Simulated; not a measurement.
Phonon-limited resistivity of Zr2InN (P6_3/mmc) against temperature in μΩ·cm, PBEsol, DFPT electron-phonon coupling, linearised Boltzmann equation run with an electronic-structure code, harmonic crystal at a fixed cell.

```
T         ρ
-----  ----
77 K    3.2
100 K   ___
150 K   ___
200 K  17.1
250 K    23
273 K    26
300 K    29
```

Question: What belongs in the gaps?

Answer: 
- 100 K, ρ: 5.5
- 150 K, ρ: 11.2

A metal at this level (no band gap). Only scattering by harmonic phonons is included (no impurities, grain boundaries, electron-electron scattering or thermal expansion). Spin-orbit coupling is left out. Halving the electron mesh (28x28x8) moves the resistivity by up to 14 %. Smearing 0.20 eV; phonons on a 5x5x1 q mesh, which this run doesn't test and which matters most at low temperature.

Computed structure with no diffraction record at hand here (it may be known, metastable or hypothetical): Zr2InN (P6_3/mmc).
